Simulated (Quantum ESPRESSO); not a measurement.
**Short convergence ladders for Ni3Al (P4mm, 4 atoms in the cell)**

```
CELL_PARAMETERS angstrom
      3.58785     0.00000     0.00000
      0.00000     3.58785     0.00000
      0.00000     0.00000     3.58785
ATOMIC_POSITIONS crystal
  Al 0.00000 0.00000 0.01394
  Ni 0.00000 0.50000 0.50000
  Ni 0.50000 0.00000 0.50000
  Ni 0.50000 0.50000 0.00000
```
Moments meant for the start (each program seeds them in its own way; μB, in the order of the atoms Al Ni Ni Ni): 0.0 0.5 0.5 0.5.

Base method: PBE, PSlibrary ultrasoft (PBE) pseudopotentials (plane waves; Quantum ESPRESSO).

Base settings: ecutwfc = 50 Ry; ecutrho = 300 Ry; occupations = smearing; smearing = gaussian; degauss = 0.0073499 Ry; nspin = 2; potentials = {Al: Al.pbe-n-rrkjus_psl.1.0.0.UPF, Ni: Ni.pbe-n-rrkjus_psl.1.0.0.UPF}; K_POINTS = automatic 4 4 4 0 0 0; conv_thr = 1e-09 Ry; mixing_beta = 0.5.

The count of work is k-points × plane waves × bands × iterations; it is no time. Core times come from one kind of shared machine, to one figure; runs under 30 s give none.

**The k-point mesh**

The second cell is the first with its lattice scaled by 0.98.

Only quantities that move along the ladder and can be compared are tabulated.

The magnetic state is not the same in all runs (site moments differ, or a search went on to a lower state), so steps between rows are not convergence errors alone.

| K_POINTS | free energy less the last step's (meV/atom) | energy of the compressed cell less the first (meV/atom) | pressure (GPa) | largest difference of a force vector from the last step's (eV/Å) | net moment (μB/atom) | count of work / last | core time / last (rough) |
|---|---|---|---|---|---|---|---|
| automatic 2 2 2 0 0 0 | -53.01 | 10.02 | -4.22 | 0.011 | 0.312 | 0.028 | – |
| automatic 4 4 4 0 0 0 | -15.59 | 10.44 | -4.10 | 0.002 | 0.000 | 0.11 | – |
| automatic 5 5 5 0 0 0 | 0.11 | 11.30 | -3.89 | 0.001 | 0.107 | 0.098 | – |
| automatic 7 7 7 0 0 0 | -0.19 | 12.61 | -3.62 | 0.002 | 0.185 | 0.20 | 0.3 |
| automatic 9 9 9 0 0 0 | -0.15 | 12.65 | -3.58 | 0.000 | 0.175 | 0.41 | 0.5 |
| automatic 11 11 11 0 0 0 | 0.03 | 12.70 | -3.59 | 0.000 | 0.180 | 0.69 | 0.7 |
| automatic 13 13 13 0 0 0 | 0.00 | 12.58 | -3.60 | 0.000 | 0.175 | 1.0 | 1 |

Coarsest K_POINTS that holds the free energy within 5 meV/atom of the last step, with all finer ones: automatic 5 5 5 0 0 0, at 0.098 of the last step's count of work; the step before is off by 16 meV/atom.

Coarsest K_POINTS that holds the pressure within 0.05 GPa of the last step, with all finer ones: automatic 7 7 7 0 0 0, at 0.20 of the last step's count of work and about 0.3 of the last step's time; the step before is off by 0.28 GPa.

Coarsest K_POINTS that holds the net moment within 0.05 μB/atom of the last step, with all finer ones: automatic 7 7 7 0 0 0, at 0.20 of the last step's count of work and about 0.3 of the last step's time; the step before is off by 0.067 μB/atom.

**The k-point mesh at a smearing width of 0.05 eV**

In this ladder: degauss = 0.0036749 Ry.

The second cell is the first with its lattice scaled by 0.98.

Only quantities that move along the ladder and can be compared are tabulated.

The net moment ends at 0.18 against 0.00 μB/atom in the base run. That is down to the base run's coarse 4 × 4 × 4 mesh, not to the smearing: at the base width the moment also ends near 0.18 μB/atom on dense meshes.

```tsv
K_POINTS	free energy less the last step's (meV/atom)	energy of the compressed cell less the first (meV/atom)	pressure (GPa)	largest difference of a force vector from the last step's (eV/Å)	net moment (μB/atom)	count of work / last	core time / last (rough)
automatic 3 3 3 0 0 0	28.66	17.32	-2.54	0.016	0.110	0.032	–
automatic 5 5 5 0 0 0	0.49	11.12	-3.92	0.002	0.110	0.14	0.2
automatic 7 7 7 0 0 0	0.12	12.56	-3.58	0.002	0.195	0.19	0.2
automatic 10 10 10 0 0 0	0.24	12.65	-3.61	0.000	0.182	0.56	0.6
automatic 12 12 12 0 0 0	0.00	12.65	-3.60	0.000	0.185	1.0	1
```

Coarsest K_POINTS that holds the free energy within 5 meV/atom of the last step, with all finer ones: automatic 5 5 5 0 0 0, at 0.14 of the last step's count of work and about 0.2 of the last step's time; the step before is off by 29 meV/atom.

Coarsest K_POINTS that holds the energy of the compressed cell less the first within 1 meV/atom of the last step, with all finer ones: automatic 7 7 7 0 0 0, at 0.19 of the last step's count of work and about 0.2 of the last step's time; the step before is off by 1.5 meV/atom.

Coarsest K_POINTS that holds the net moment within 0.05 μB/atom of the last step, with all finer ones: automatic 7 7 7 0 0 0, at 0.19 of the last step's count of work and about 0.2 of the last step's time; the step before is off by 0.075 μB/atom.

**The number of bands**

The mesh stays at the base's, so the ladder's end is converged at best in this setting alone.

Only quantities that move along the ladder and can be compared are tabulated.

```tsv
nbnd	free energy less the last step's (meV/atom)
17	0.88
19	0.00
21	0.00
27	0.00
49	0.00
```

Coarsest nbnd that holds the free energy within 0.5 meV/atom of the last step, with all finer ones: 19; the step before is off by 0.88 meV/atom.

On the base run: the starting cell has typed, rounded lattice constants, without a prior relaxation at this level. Its lattice was rescaled by up to half a per cent. One atom was moved a little off its site on purpose. The starting moments vanished: the run ended non-magnetic, which need not be the lowest state. In the base run, with a pressure of about -4 GPa the cell is away from its equilibrium volume at this level. Without a gap this mesh is coarse (it stands for a supercell whose shortest vector is 14 Å).
